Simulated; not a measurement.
Defect migration in BeS (F-43m): interstitial H, charge state +1. Level of theory: PBE, PAW (plane waves to 420 eV).

64-site cell at the relaxed PBE lattice, a 2×2×2 k-point mesh shifted by half a step, smearing 0.01 eV, spin-restricted, no finite-size correction. Energies are static. The charge state is imposed; whether it is stable for some Fermi level was not computed. Sites that were not tried may lie lower.

The step: several atoms move together, H the farthest. Atoms about the jump, Cartesian Å from the middle of the jump, before and after:

| atom | x0 | y0 | z0 | x1 | y1 | z1 |
|---|---|---|---|---|---|---|
| H1 | 0.62 | 0.00 | 0.62 | -0.62 | 0.00 | -0.62 |
| Be2 | -0.43 | -1.10 | -0.43 | 0.43 | -1.10 | 0.43 |
| S3 | 1.41 | 0.75 | 1.41 | 1.25 | 0.54 | 1.25 |
| S4 | -1.25 | 0.54 | -1.25 | -1.41 | 0.75 | -1.41 |
| Be5 | -0.04 | 1.86 | 2.53 | -0.02 | 1.76 | 2.46 |
| Be6 | -2.46 | 1.76 | 0.02 | -2.53 | 1.86 | 0.04 |
| Be7 | 2.53 | 1.86 | -0.04 | 2.46 | 1.76 | -0.02 |
| Be8 | 0.02 | 1.76 | -2.46 | 0.04 | 1.86 | -2.53 |
| S9 | -1.22 | 2.98 | 1.22 | -1.22 | 2.98 | 1.22 |
| S10 | 1.22 | 2.98 | -1.22 | 1.22 | 2.98 | -1.22 |
| S11 | -1.26 | -1.93 | 1.22 | -1.22 | -1.93 | 1.26 |
| S12 | 1.22 | -1.93 | -1.25 | 1.25 | -1.93 | -1.22 |
| Be13 | 0.00 | 4.20 | 0.00 | 0.00 | 4.20 | 0.00 |
| Be14 | -2.46 | -0.65 | 2.44 | -2.44 | -0.65 | 2.46 |
| Be15 | 2.44 | -0.65 | -2.46 | 2.46 | -0.65 | -2.44 |
| Be16 | 2.52 | -0.71 | 2.52 | 2.48 | -0.69 | 2.48 |
| Be17 | -2.48 | -0.69 | -2.48 | -2.52 | -0.71 | -2.52 |
| S18 | -1.22 | 0.55 | 3.65 | -1.22 | 0.55 | 3.67 |
| S19 | -3.67 | 0.55 | 1.22 | -3.65 | 0.55 | 1.22 |
| S20 | 3.65 | 0.55 | -1.22 | 3.67 | 0.55 | -1.22 |
| S21 | 1.22 | 0.55 | -3.67 | 1.22 | 0.55 | -3.65 |

**Question.** Where do these atoms stand at the saddle point, and how high is it?

**Answer.** 
```csv
atom,x,y,z
H1,0.00,0.69,0.00
Be2,0.00,-0.92,0.00
S3,1.18,0.59,1.18
S4,-1.18,0.59,-1.18
Be5,-0.04,1.80,2.48
Be6,-2.48,1.80,0.04
Be7,2.48,1.80,-0.04
Be8,0.04,1.80,-2.48
S9,-1.23,3.00,1.23
S10,1.23,3.00,-1.23
S11,-1.24,-1.94,1.24
S12,1.24,-1.94,-1.24
Be13,0.00,4.20,0.00
Be14,-2.45,-0.67,2.45
Be15,2.45,-0.67,-2.45
Be16,2.47,-0.76,2.47
Be17,-2.47,-0.76,-2.47
S18,-1.22,0.54,3.66
S19,-3.66,0.54,1.22
S20,3.66,0.54,-1.22
S21,1.22,0.54,-3.66
```
It lies 0.36 eV above the start and 0.36 eV above the end. The saddle point's order was not checked, and it lies on a symmetry element of the cell, where a band can be held.
